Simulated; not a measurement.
Start of a relaxation of a one-dimensional NaCl body, 2 atoms a period:

```yaml
crystal:
  lattice:
    - [11.00000, 0.00000, 0.00000]
    - [0.00000, 11.00000, 0.00000]
    - [0.00000, 0.00000, 5.09400]
  atoms:
    - { symbol: Na, position: [0.50000, 0.50000, 0.00000] }
    - { symbol: Cl, position: [0.50000, 0.50000, 0.50000] }
```

These are PBE (plane waves to 420 eV, PAW) values and carry that method's errors. Mesh 1×1×60. No spin polarisation. One-dimensional cell, images about 11 Å apart. A hypothetical model. Fermi–Dirac width 0.02 eV. The period is free; symmetry keeps the atoms in a straight, evenly spaced chain, so bending or pairing is not tested.

What does it relax into, and how much energy is released?

The free energy falls by 0.004 eV a period.

```yaml
crystal:
  lattice:
    - [11.00000, 0.00000, 0.00000]
    - [0.00000, 11.00000, 0.00000]
    - [0.00000, 0.00000, 5.02287]
  atoms:
    - { symbol: Na, position: [0.50000, 0.50000, 0.00000] }
    - { symbol: Cl, position: [0.50000, 0.50000, 0.50000] }
```
